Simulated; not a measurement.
## Pb(S,Se,Te): Pb8SSe4Te3

A 16-atom cell of Pb(S,Se,Te) started in the rock salt structure, site fractions S 0.125, Se 0.500, Te 0.375, short-range order -0.05 among the nearest mixed sites (0 is random, a negative value favours unlike neighbours), space group R-3m at the end, an ordered arrangement that its symmetry holds.

The mixing enthalpy is taken against the end members in the rock salt type, relaxed in the same cell and mesh.

Methods: PBE (plane waves to 420 eV, PAW); HSE06 (plane waves to 420 eV, PAW). Geometries and values that name no level are of the first. Spin–orbit coupling is left out; with elements this heavy it can move edges by tenths of an eV. Its k-point mesh 4×4×4, Fermi–Dirac width 0.01 eV. HSE06 ran on meshes of its own (3×3×3); its edges and gaps are taken over the mesh and over extra points off it, mostly where PBE has its edges.

- volume per atom: 31.69 Å³
- Pb–Se bonds (within 1.22 times the sum of covalent radii): 3.126 Å on average, from 3.097 to 3.209 (24)
- Pb–Te bonds (within 1.22 times the sum of covalent radii): 3.232 Å on average, from 3.231 to 3.235 (18)
- mixing enthalpy per site of the mixed sublattice: 44 meV
- departure of the mean lattice parameter from Vegard's line: under 0.15 %, inside the noise of the relaxations
- PBE gap over the mesh and listed points off it: 0.26 eV
- HSE06 gap (3×3×3 mesh): 0.64 eV

```
CELL_PARAMETERS angstrom
      0.00000     6.33091     6.33091
      6.33091     0.00000     6.33091
      6.32662     6.32662     0.00429
ATOMIC_POSITIONS crystal
  Pb 0.99451 0.99451 0.01648
  Pb 0.99659 0.99659 0.49308
  Pb 0.98627 0.50341 0.00692
  Pb 0.99659 0.51373 0.49308
  Pb 0.50341 0.98627 0.00692
  Pb 0.51373 0.99659 0.49308
  Pb 0.50341 0.50341 0.00692
  Pb 0.50549 0.50549 0.48352
  Se 0.25000 0.25000 0.25000
  Te 0.25000 0.25000 0.75000
  Se 0.25000 0.75000 0.25000
  Te 0.25000 0.75000 0.75000
  Se 0.75000 0.25000 0.25000
  Te 0.75000 0.25000 0.75000
  Se 0.75000 0.75000 0.25000
  S  0.75000 0.75000 0.75000
```
